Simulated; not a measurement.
**ZnF2: band gap against strain**

ZnF2 (rutile, P4_2/mnm, 11.603 Å³/atom at rest, c along z) under a strain ε along c (axis z), the other axes held. PBEsol in a plane-wave DFT program (PAW, default set), 420 eV, 7×7×11 Γ-centred mesh, Fermi-Dirac smearing 0.05 eV; ions are relaxed within the symmetry of each cell. Gaps are the smallest over the k-mesh and a band path, without spin-orbit coupling; in all rows the valence edge lies at Γ and the conduction edge at Γ.

Here s stands for strain and Eg for gap.

| strain (%) | gap (eV) |
|---|---|
| 0.00 | 3.453 |
| 0.60 | 3.437 |
| 1.20 | 3.420 |
| 1.80 | 3.402 |
| 3.00 | ? |

Task: Using a straight line, estimate the missing Eg at s = 3.00 from the other rows, showing the fit.

Result: Means: s 0.90000, Eg 3.4280. About the means, the sum of products is -0.051000 and the sum of squares of s is 1.8000; the slope is their ratio. Least squares gives Eg = 3.4535 - 0.02833·s. Residuals (row less fit): -0.0005, 0.0005, 0.0005, -0.0005; standard error 0.0007 (degrees of freedom: 2). Over these rows the gap moves by -2.8 ± 0.05 eV per unit strain. At the withheld row, Eg = 3.4535 - 0.02833 × 3.0 = 3.3685 eV. The calculation gives 3.365 eV, 0.0035 eV below the prediction (4.0 % of the range of Eg in the table). The row lies outside the fitted rows, so this is an extrapolation. From the scatter of the fitted rows alone, a prediction at this place has a standard error of 0.0014 eV, so the miss is 2.5 times that.

One order more, fitted to all 6 runs of the series, follows each within 0.001, so the miss is the next term of a smooth law. Rows are the converged runs of the series near zero and its far end; series whose fitted rows scatter by over a few per cent of the range, as at a crossing or softening among them, aren't shown in this form. Most that stay on the fit to the last digits aren't either.
